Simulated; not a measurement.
Start of a relaxation of a bare Na wire along [100], 9 atoms a period:

```xyz
9
Lattice="19.5000 0.0000 0.0000 0.0000 19.5000 0.0000 0.0000 0.0000 4.2000" Properties=species:S:1:pos:R:3 pbc="T T T"
Na     5.5500     9.7500     0.0000
Na     7.6500     7.6500     2.1000
Na     7.6500    11.8500     2.1000
Na     9.7500     5.5500     0.0000
Na     9.7500     9.7500     0.0000
Na     9.7500    13.9500     0.0000
Na    11.8500     7.6500     2.1000
Na    11.8500    11.8500     2.1000
Na    13.9500     9.7500     0.0000
```

Calculation: PBE (plane waves to 420 eV, PAW). Mesh 1×1×16. No spin polarisation. One-dimensional cell, images about 11 Å apart. An idealised model, cut from the bulk lattice. Fermi–Dirac width 0.05 eV. Atoms and the period are free.

### Question
What does it relax into, and how much energy is released?

### Answer
The free energy falls by 0.089 eV a period.

```xyz
9
Lattice="19.5000 0.0000 0.0000 0.0000 19.5000 0.0000 0.0000 0.0000 3.8800" Properties=species:S:1:pos:R:3 pbc="T T T"
Na     5.5518     9.7500     0.0000
Na     7.5856     7.5856     1.9400
Na     7.5856    11.9144     1.9400
Na     9.7500     5.5518     0.0000
Na     9.7500     9.7500     0.0000
Na     9.7500    13.9482     0.0000
Na    11.9144     7.5856     1.9400
Na    11.9144    11.9144     1.9400
Na    13.9482     9.7500     0.0000
```
